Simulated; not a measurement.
**GaP, response to strain**

Start from GaP in the zinc blende structure (space group F-43m, No. 216).

```yaml
crystal:
  lattice:
    - [0.00000, 2.71928, 2.71928]
    - [2.71928, 0.00000, 2.71928]
    - [2.71928, 2.71928, 0.00000]
  atoms:
    - { symbol: Ga, position: [0.00000, 0.00000, 0.00000] }
    - { symbol: P, position: [0.25000, 0.25000, 0.25000] }
```

Cartesian axes are those of the cell as printed.

Strains are applied to the cell and any free atomic positions relax.

Computed with Kohn–Sham DFT with the PBEsol functional, run with PAW and 420 eV plane waves, no spin-orbit coupling.

Candidates:
(a) tensor shear ε_xy = +1.71 %
(b) tensor shear ε_xy = +2.00 %
(c) tensor shear ε_xy = +0.86 %
(d) tensor shear ε_xy = +1.43 %

Notes on the quantities. energy relative to the base: free energy F.

Task: Order them by energy relative to the base, highest first.

Result: (b) tensor shear ε_xy = +2.00 % (+6.8 meV/atom), (a) tensor shear ε_xy = +1.71 % (+4.9 meV/atom), (d) tensor shear ε_xy = +1.43 % (+3.5 meV/atom), (c) tensor shear ε_xy = +0.86 % (+1.2 meV/atom)

Gaps are read on the SCF mesh and a high-symmetry path. Stability against distortions was not tested.
